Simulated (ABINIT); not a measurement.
## Worked example: self-consistent single point of Sc2Co (I4/mcm, 6 atoms in the cell) in ABINIT

Method of the run: PBEsol, norm-conserving pseudopotentials (PseudoDojo nc-sr-04 PBEsol standard) (plane waves; ABINIT).

Input:

```
# Sc2Co, PseudoDojo nc-sr-04 PBEsol standard
pp_dirpath "./"
pseudos "Sc.upf, Co.upf"
acell 9.9650404905 9.9650404905 9.9650404905
rprim
        -0.5973664550    0.5973664550    0.5350762907
         0.5973664550   -0.5973664550    0.5350762907
         0.5973664550    0.5973664550   -0.5350762907
natom 6
ntypat 2
znucl 21 27
typat 1 1 1 1 2 2
xcart
         3.8287096268   -2.1240712849    5.3320569024
         2.1240712849    8.0768521967    0.0000000000
         2.1240712849    3.8287096268    5.3320569024
         3.8287096268    2.1240712849   -0.0000000000
        -0.0000000000    0.0000000000    7.9980853536
        -0.0000000000    0.0000000000    2.6660284512
ecut 48
occopt 3
tsmear 0.00183747
nband 49
kptopt 1
ngkpt 5 5 5
nshiftk 1
shiftk 0 0 0
nstep 80
tolvrs 1.0e-12
prtwf 0
prtden 0
prtvol 1
enunit 1
```

Output (repeated stretches shortened):

```
 Symmetries : space group I4/m c m (#140); Bravais tI (body-center tetrag.)

 -outvars: echo values of preprocessed input variables --------
            acell      9.9650404905E+00  9.9650404905E+00  9.9650404905E+00 Bohr
             ecut      4.80000000E+01 Hartree
           enunit           1
              ixc     -116133
         kptrlatt        5    0    0      0    5    0      0    0    5
          kptrlen      4.98252025E+01
            natom           6
            nband          49
            ngfft          64      64      64
             nkpt          18
            nstep          80
             nsym          16
           ntypat           2
           occopt           3
            rprim     -5.9736645500E-01  5.9736645500E-01  5.3507629070E-01
                       5.9736645500E-01 -5.9736645500E-01  5.3507629070E-01
                       5.9736645500E-01  5.9736645500E-01 -5.3507629070E-01
          spgroup         140
           tolvrs      1.00000000E-12
           tsmear      1.83747000E-03 Hartree
            typat      1  1  1  1  2  2
             xred      3.2159000001E-01  8.2159000001E-01  1.4318000000E-01
                       6.7841000001E-01  1.7841000001E-01  8.5682000000E-01
                       8.2159000001E-01  6.7841000001E-01  5.0000000000E-01
                       1.7841000001E-01  3.2159000001E-01  5.0000000000E-01
                       7.5000000001E-01  7.5000000001E-01  0.0000000000E+00
                       2.5000000001E-01  2.5000000001E-01  0.0000000000E+00
            znucl       21.00000   27.00000

== DATASET  1 ==================================================================

 Real(R)+Recip(G) space primitive vectors, cartesian coordinates (Bohr,Bohr^-1):
 R(1)= -5.9527809  5.9527809  5.3320569  G(1)=  0.0000000  0.0839944  0.0937724
 R(2)=  5.9527809 -5.9527809  5.3320569  G(2)=  0.0839944  0.0000000  0.0937724
 R(3)=  5.9527809  5.9527809 -5.3320569  G(3)=  0.0839944  0.0839944  0.0000000
 Unit cell volume ucvol=  7.5577855E+02 bohr^3
 Angles (23,13,12)=  1.06636968E+02  1.06636968E+02  1.15301829E+02 degrees

 getcut: wavevector=  0.0000  0.0000  0.0000  ngfft=  64  64  64
         ecut(hartree)=     48.000   => boxcut(ratio)=   2.05941

12 -116133 2 -1 1642                          pspcod,pspxc,lmax,lloc,mmax
     nproj     2     2     2

12 -116133 2 -1 1388                          pspcod,pspxc,lmax,lloc,mmax
     nproj     2     2     2

   7.17175052E+03                                ecore*ucvol(ha*bohr**3)

_setup2: Arith. and geom. avg. npw (full set) are   12006.264   12006.253

--- !BeginCycle
solver: {iscf: 7, nstep: 80, nline: 4, wfoptalg: 0, }
tolerances: {tolvrs: 1.00E-12, }
...

     iter   Etot(hartree)      deltaE(h)  residm     vres2
 ETOT  1  -495.12660372718    -4.951E+02 2.138E-01 1.650E+04
 ETOT  2  -484.79412490338     1.033E+01 8.452E-02 1.411E+05
 ETOT  3  -493.40335557673    -8.609E+00 3.983E-02 5.431E+04
 ETOT  4  -494.20383632766    -8.005E-01 3.379E-02 4.623E+04
 ETOT  5  -498.99733673959    -4.794E+00 7.596E-03 4.949E+01
 ETOT  6  -498.67487444964     3.225E-01 9.959E-03 2.988E+03
   [... 17 lines left out ...]
 ETOT 24  -499.01785136247    -1.302E-11 2.540E-04 8.596E-11
 ETOT 25  -499.01785136248    -3.581E-12 1.894E-04 1.948E-10
 ETOT 26  -499.01785136248    -6.821E-12 2.196E-04 1.739E-12
 ETOT 27  -499.01785136247     1.626E-11 1.428E-04 3.040E-12
 ETOT 28  -499.01785136248    -1.370E-11 1.810E-04 4.092E-15

 At SCF step   28       vres2   =  4.09E-15 < tolvrs=  1.00E-12 =>converged.

 Cartesian components of stress tensor (hartree/bohr^3)
  sigma(1 1)=  1.31022548E-04  sigma(3 2)=  0.00000000E+00
  sigma(2 2)=  1.31022548E-04  sigma(3 1)=  0.00000000E+00
  sigma(3 3)=  1.42901895E-04  sigma(2 1)=  0.00000000E+00

 ----iterations are completed or convergence reached----

 reduced coordinates (array xred) for    6 atoms
       0.321590000007      0.821590000007      0.143180000001
       0.678410000006      0.178410000006      0.856819999999
       0.821590000007      0.678410000006      0.500000000000
       0.178410000006      0.321590000007      0.500000000000
       0.750000000006      0.750000000006      0.000000000000
       0.250000000006      0.250000000006      0.000000000000
 cartesian forces (eV/Angstrom) at end:
    1     -0.03932187429449    -0.03932187429449     0.00000000000000
    2      0.03932187429449     0.03932187429449     0.00000000000000
    3      0.03932187429449    -0.03932187429449    -0.00000000000000
    4     -0.03932187429449     0.03932187429449     0.00000000000000
    5     -0.00000000000000     0.00000000000000    -0.00000000000000
    6      0.00000000000000     0.00000000000000    -0.00000000000000
 frms,max,avg= 2.6214583E-02 3.9321874E-02   0.000E+00  0.000E+00  0.000E+00 e/A
 length scales=  9.965040490500  9.965040490500  9.965040490500 bohr
              =  5.273272310249  5.273272310249  5.273272310249 angstroms
 Fermi (or HOMO) energy (eV) =   8.56807   Average Vxc (eV)= -11.19948
 Eigenvalues (   eV  ) for nkpt=  18  k points:
 kpt#   1, nband= 49, wtk=  0.00800, kpt=  0.0000  0.0000  0.0000 (reduced coord)
 -85.67896  -85.67562  -49.11497  -49.11497  -49.11086  -49.11086  -49.08583  -49.04118
 -40.57011  -40.51881  -40.49139  -40.49139  -19.48693  -19.39880  -19.39880  -19.33704
 -19.33704  -19.32783  -19.24940  -19.15430  -19.12554  -19.12554  -19.10298  -19.08535
   2.38235    5.84354    5.92165    6.25557    6.25557    6.60617    6.62998    7.08225
   7.11661    7.67637    7.67637    7.97935    8.55542    8.55542    8.71116    9.18740
   9.21252    9.21252    9.29940    9.47974    9.47974    9.55593   10.16258   10.34596
  10.80241
 prteigrs : prtvol=0 or 1, do not print more k-points.

--- !EnergyTerms
comment             : Components of total free energy in Hartree
kinetic             :  2.06131482975174E+02
hartree             :  1.52482397324328E+02
xc                  : -8.76637577948816E+01
Ewald energy        : -2.87264902500164E+02
psp_core            :  9.48922203724126E+00
local_psp           : -4.63528507820222E+02
non_local_psp       : -2.86614370739705E+01
internal            : -4.99015502852495E+02
'-kT*entropy'       : -2.34850998495948E-03
total_energy        : -4.99017851362480E+02
total_energy_eV     : -1.35789663064169E+04
band_energy         : -5.56800045839019E+01
...

-Cartesian components of stress tensor (GPa)         [Pressure= -3.9713E+00 GPa]
- sigma(1 1)=  3.85481580E+00  sigma(3 2)=  0.00000000E+00
- sigma(2 2)=  3.85481580E+00  sigma(3 1)=  0.00000000E+00
- sigma(3 3)=  4.20431820E+00  sigma(2 1)=  0.00000000E+00

 Calculation completed.
```

The run converged in 28 iterations.

The starting cell comes from a database of computed structures (which also holds hypothetical and non-ambient phases and stackings), without a prior relaxation at this level. Its lattice was rescaled by a random factor within 2.5 % of one. Spin polarisation is off. With a pressure of about -4 GPa the cell is away from its equilibrium volume at this level.

Cost on one core of a shared machine: roughly 20 min.
